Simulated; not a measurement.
ZnSe (F-43m), PBEsol with spin-orbit coupling, rigid bands: band gap 1.11 eV, N_c = 7.30e17 cm⁻³ and N_v = 2.54e19 cm⁻³ at 300 K, conductivity masses of 0.100 mₑ (electrons) and 0.659 mₑ (holes). Take k_BT = 0.02585 eV.

### Question
Find the intrinsic carrier density and the intrinsic Fermi level.

### Answer
n_i = √(N_c N_v) exp(−E_g/2k_BT) = 4.31e18 × exp(−21.47) = 2.0e9 cm⁻³. The level lies (k_BT/2) ln(N_v/N_c) = 46 meV from mid-gap (positive towards the conduction band). Each 0.1 eV added to the gap lowers n_i by a factor of 6.9.

### Question
What thermal injection velocity √(2k_BT/πm) limits a ballistic channel?

### Answer
1.70e7 cm/s for electrons and 6.63e6 cm/s for holes, a ratio of √(m_h/m_e) = 2.57, for dilute carriers.

Rigid, parabolic bands with the computed gap; masses take one relaxation time for all states.
